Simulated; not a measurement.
The reference is W₂C (space group P-3m1, No. 164; a = 3.0343 Å, c = 4.6588 Å; relaxed with 0.1 eV smearing). Axes: x lies along a and z along c of the hexagonal cell.

Level of theory: PBE-D3(BJ), PAW, cutoff 420 eV, scalar-relativistic without spin-orbit coupling, earlier PAW set.

Perturbation: uniaxial strain ε_xx = −4.90 %, all other strain components held at zero, atoms relaxed at fixed cell.

**Question.** Predict the stress tensor and what it implies for the stiffness.

**Answer.** Stress of the strained cell less that of the base (GPa, compression positive):
```
   30.1     0.0     0.0
    0.0     9.1    -2.9
    0.0    -2.9    16.2
```

Then −Δσ_ii/ε with ε = -0.0490 gives secant stiffness values (nonlinear terms included at this strain): C11 ≈ 614 GPa, C12 ≈ 185 GPa and C13 ≈ 330 GPa.

As a check, the harmonic strain energy −½ V₀ Δσ:ε is 57 meV/atom; the computed energy rise is 54 meV/atom.

Whether these cells are dynamically stable was not tested. All final runs are without spin polarisation.
